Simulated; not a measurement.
We consider antifluorite Na2O, described by r²SCAN-D4 (plane waves, PAW).

Numerical settings: plane-wave cutoff 560 eV, 10×10×10 k mesh, Fermi–Dirac smearing 0.01 eV, scalar-relativistic PAW data made under PBE.

Equation-of-state points:

| V (Å³/atom) | E − E_lowest (meV/atom) |
|---|---|
| 12.944 | 9.19 |
| 13.220 | 3.93 |
| 13.495 | 0.95 |
| 13.771 | 0.00 |
| 14.046 | 0.90 |
| 14.322 | 3.42 |
| 14.597 | 7.43 |

Q: Estimate the bulk modulus and its pressure derivative from these points.

A: V0 = 13.770 Å³/atom, B0 = 53.2 GPa, B′ = 4.5 (fit to the energies at full precision).

Measured, for comparison: equilibrium volume per atom 14.25 Å³/atom (room temperature, not corrected to a static lattice; as tabulated in Shukla et al. (1998), arXiv:cond-mat/9803380). Computed (rounded) less measured: equilibrium volume per atom -3.4 %.

The computed numbers hold no vibrational or temperature effects.
